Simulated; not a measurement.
BaSnO3 (Pm-3m): ε∞ = 5.213, static ε₀ = 24.67, effective LO energy 48.5 meV, electron mass 0.170 mₑ (band masses from PBEsol with spin-orbit coupling, rigid bands, cell and atoms relaxed with PBEsol; dielectric constants and zone-centre modes from PBE run with an electronic-structure code on its own relaxed cell).

Task: Work out the Fröhlich coupling α = (1/ε∞ − 1/ε₀) √(m Ry/ħω_LO) and what it means for transport at 300 K.

Result: 1/ε∞ − 1/ε₀ = 0.151 and √(m × 13.606 eV/ħω) = 6.91, so α = 1.04; in weak coupling the polaron mass is about m(1 + α/6). This is at the border of weak and intermediate coupling: the electron moves as a large polaron in a band, somewhat heavier than the bare band electron, and is scattered by LO phonons rather than hopping from site to site. α alone doesn't fix the mobility.

Model: isotropic Fröhlich coupling of one parabolic band to one effective longitudinal optical (LO) phonon, from the dielectric constants and phonon modes at the zone centre, chosen so that α equals the sum over the polar modes. Acoustic, nonpolar, intervalley and impurity scattering are left out, and they lower the mobility further; with several valleys or bands the averaged mass is a rough stand-in. Semilocal functionals tend to overestimate ε∞, which makes α low and the mobility high.
